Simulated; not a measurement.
Take GaAs in the zinc blende structure (space group F-43m, No. 216; a = 5.746 Å) as the base. Axes: x, y, z lie along the cube axes.

The values are results of PBE, PAW, 420 eV (no SOC), not measurements.

Base values:

| Quantity | Value |
|---|---|
| Valley order | Γ 0.16 eV; L along ⟨111⟩ 0.87 eV; a point along ⟨100⟩, about 0.9 Å⁻¹ from Γ 1.49 eV |

It is then changed as follows: biaxial strain −1.44 %, plane normal [111], relaxed out of plane (Cartesian); in-plane vectors clamped, the third vector and the atoms free.

Estimate the effect on the valley order and in-plane stress.

The valley order (the lowest conduction-band minima on the path, energy above the VBM, named in the base's zone) becomes Γ 0.27 eV; L along [1-11] 0.82 eV; L along [111] 1.07 eV; a point along [100], about 0.9 Å⁻¹ from Γ 1.38 eV (base: Γ 0.16 eV; L along ⟨111⟩ 0.87 eV; a point along ⟨100⟩, about 0.9 Å⁻¹ from Γ 1.49 eV); the mean in-plane stress (compression positive) amounts to +2.2 GPa.

The levels and masses belong to the bands next to the band gap. No phonon test of stability was made.
